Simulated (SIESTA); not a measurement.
## Short convergence ladders for Ga (Cm, 4 atoms in the cell)

```xyz
4
Lattice="2.2487 -3.8108 0.0000 2.2487 3.8108 0.0000 0.0000 0.0000 4.5073" Properties=species:S:1:pos:R:3 pbc="T T T"
Ga     2.2487     2.6302     4.1923
Ga     2.2487     1.1806     1.8886
Ga     2.2487    -1.1806     2.6188
Ga     2.2487    -2.6302     0.3651
```

Base method: GGA PBEsol, numerical atomic orbitals TZP, PseudoDojo PBEsol standard norm-conserving potentials (rewritten from UPF to PSML) in SIESTA.

Base settings: XC.functional = GGA; XC.authors = PBEsol; potentials = PseudoDojo PBEsol standard; PAO.BasisSize = TZP; PAO.EnergyShift = 0.01 Ry; MeshCutoff = 400 Ry; kgrid.MonkhorstPack = 3 3 3; OccupationFunction = MP; OccupationMPOrder = 0; ElectronicTemperature = 1160.45 K.

**The cutoff of the real-space grid**

The k-point mesh stays at the base's, so the ladder's end is converged at best in this setting alone.

Only quantities that move along the ladder and can be compared are tabulated.

| MeshCutoff | free energy less the last step's (meV/atom) | pressure (GPa) | largest difference of a force vector from the last step's (eV/Å) |
|---|---|---|---|
| 160 Ry (166 Ry used) | -64.68 | 0.47 | 0.008 |
| 180 Ry (189 Ry used) | -43.68 | 0.19 | 0.008 |
| 220 Ry (239 Ry used) | -21.91 | -0.09 | 0.003 |
| 280 Ry (295 Ry used) | -13.09 | -0.22 | 0.003 |
| 360 Ry (397 Ry used) | -4.89 | -0.34 | 0.001 |
| 400 Ry (424 Ry used) | -4.38 | -0.35 | 0.001 |
| 480 Ry (490 Ry used) | -2.41 | -0.38 | 0.001 |
| 960 Ry (1102 Ry used) | 0.00 | -0.41 | 0.000 |

State of the pressure at the end of the ladder: still drifting one way, by 0.06 GPa over the last two steps, so the last step is no safe reference.

Coarsest MeshCutoff that holds the free energy within 2 meV/atom: not settled: the last two steps still differ by 2.4 meV/atom, over half the tolerance, so the ladder does not show it.

Two neighbours can agree and both be off: 360 Ry and 400 Ry differ by 0.51 meV/atom in the free energy, yet lie about 4.4 meV/atom from the last step.

**The setting basis size**

Level: DFT, GGA PBEsol, numerical atomic orbitals TZDP, PseudoDojo PBEsol standard norm-conserving potentials (rewritten from UPF to PSML).

Moved along: PAO.BasisSize.

The second cell is the first with its lattice scaled by 0.98.

The mesh stays at the base's, so the ladder's end is converged at best in this setting alone.

The sets are ordered by size and need not be nested.

This is α-gallium, a metal: the gap on the mesh is only the spacing between levels at the few k-points of the 3 × 3 × 3 mesh, not a band gap.

Only quantities that move along the ladder and can be compared are tabulated.

```tsv
basis (functions)	energy of the compressed cell less the first (meV/atom)	pressure (GPa)	largest difference of a force vector from the last step's (eV/Å)	gap on the mesh (eV)
SZ (36)	44.76	4.13	0.508	0.194
DZ (52)	-13.29	-3.89	0.171	0.173
SZP (56)	33.01	2.87	0.427	0.145
DZP (72)	11.96	-0.34	0.222	0.131
TZP (88)	11.31	-0.35	0.174	0.127
TZDP (108)	20.80	1.17	0.000	0.127
```

Coarsest basis (functions) that holds the pressure within 1 GPa: not settled: the last two steps still differ by 1.5 GPa, over half the tolerance, so the ladder does not show it.

Coarsest basis (functions) that holds the forces within 0.02 eV/Å: not settled: the last two steps still differ by 0.17 eV/Å, over half the tolerance, so the ladder does not show it.

On the base run: the starting cell has typed, rounded lattice constants, without a prior relaxation at this level. Its lattice was rescaled by up to half a per cent. One atom was moved a little off its site on purpose. Values carry the incompleteness of an atom-centred basis.

Left out of this page: 1 run of the series outside the window shown, repeating another row's setting, or not comparable.
